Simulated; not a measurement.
The starting structures come from a database of crystals and need not be the phases stable at ambient conditions.

By PBEsol, the system below comes out a metal.

Number of open channels a spin (the run has no spin polarisation) at the Fermi level over the two-dimensional zone of Cu$_{3}$Sn (Fm-3m, not sure to be the ambient phase, 4 atoms a cell, 14.7 Å³ an atom, -6 GPa at this level), current along the normal of (110), in fractions of the in-plane reciprocal vectors; no spin-orbit coupling.

All values below come from PBEsol (plane waves, PAW).

```
|9999633939999939336999|
|9966333339333933333669|
|3663333339666933333366|
|3333333333666333333333|
|3303333336666633333303|
|3300033366666663330003|
|3000033366666663330000|
|3000003666666666300000|
|3000033366666663330000|
|3300033366666663330003|
|3303333336666633333303|
|3333333333666333333333|
|3663333339666933333366|
|9966333339333933333669|
|9999633939999939336999|
|9999999939999939999999|
```
Scale: ten equal steps from 1 (start of '0') to 4 (end of '9'), in the order '0123456789'; x runs from -0.500 to 0.455, y from -0.500 (bottom) to 0.438 (top).

The cell's area is 26.88 Å². Estimate the mean number of channels and the conductance per area of one spin.

Mean 2.46 channels, 0 % of the zone closed; G/A = 3.874 × 10⁻⁵ S × 2.46 / 26.88 Å² = 0.35 × 10¹⁵ S/m².
